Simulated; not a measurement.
The boundary is one mirror-built cell; no search for the lowest one was made.

| Item | Value |
|---|---|
| Junction | mirror twin boundary on (111) in HfN (Fm-3m), on a plane of Hf, the half below it mirrored, in-plane lattice of the filed cell |
| Cell area | 8.81 Å² |
| Transmission a spin | 0.7785 |
| Channels of the lower lead | 1.349 |
| Channels of the upper lead | 1.349 |

Level of theory: PBE (plane waves, PAW).

Problem. Work out the resistance-area product that the junction adds between diffusive leads.

Solution. AR = A (h/2e²)[1/T − 1/(2N₁) − 1/(2N₂)] = 8.81 × 10⁻²⁰ m² × 12906 Ω × 0.543 = 0.62 × 10⁻¹⁵ Ω m².
